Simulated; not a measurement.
Base system: SrTiO3 in the cubic perovskite structure (space group Pm-3m, No. 221; a = 3.891 Å). Axes: x, y, z lie along the cube axes.

All numbers come from PBEsol (plane waves to 420 eV, PAW, scalar-relativistic without spin-orbit coupling).

For the base:

| Quantity | Value |
|---|---|
| Band gap | 1.85 eV |

Now apply this change: biaxial strain +1.50 %, plane normal [111], relaxed out of plane (Cartesian); in-plane vectors clamped, the third vector and the atoms free.

Q: Estimate the effect on the out-of-plane strain.

A: The out-of-plane strain is -0.94 %.

Q: Predict the new band gap.

A: The band gap shrinks by 0.12 eV to 1.73 eV.

Stability against distortions was not tested. All final runs are without spin polarisation. Many cubic perovskites are stable only at high temperature; tilts and polar distortions were not tested.

The program is a code for electronic structure.
